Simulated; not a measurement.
B on the Si site + C vacancy (B_Si+V_C) in 4H silicon carbide (start: the Si(k) site; C(h) 1.89 Å away; 96-site cell, 2×2×2 shifted sampling). Level of theory: PBE, PAW (plane waves to 420 eV). Total energies of the localised charge states, counted from that of charge +1, and their image corrections (point charge with alignment); the host's valence-band maximum lies at 9.362 eV on the cells' energy zero and its gap is 2.23 eV.

```json
[
 {"charge": "+1", "moment (μB)": "not spin-polarised", "E − E(first) (eV)": "0.000", "correction (eV)": "-0.042"},
 {"charge": "0", "moment (μB)": "1.0", "E − E(first) (eV)": "10.907", "correction (eV)": "0.000"}
]
```

### Question
Derive the transition levels above the valence-band maximum and say which of them are thermodynamic.

### Answer
A level is the Fermi energy at which two charges have equal formation energy: ε(q/q′) = [E(q′) + corr(q′) − E(q) − corr(q)] / (q − q′) − E_VBM.
ε(+1/0) = [(10.907 + 0.000) − (0.000 + -0.042)] / 1 − 9.362 = 1.59 eV
Thermodynamic levels at least 0.1 eV inside the gap: (+1/0) at 1.59 eV. They hold to tenths of an eV in this cell. Only the charges listed were compared. At charge +2 the carrier sat in host band states, shallow at most. The geometries come from one start. Flagged in the runs: a host whose relaxation on this sampling wasn't shown to rest.
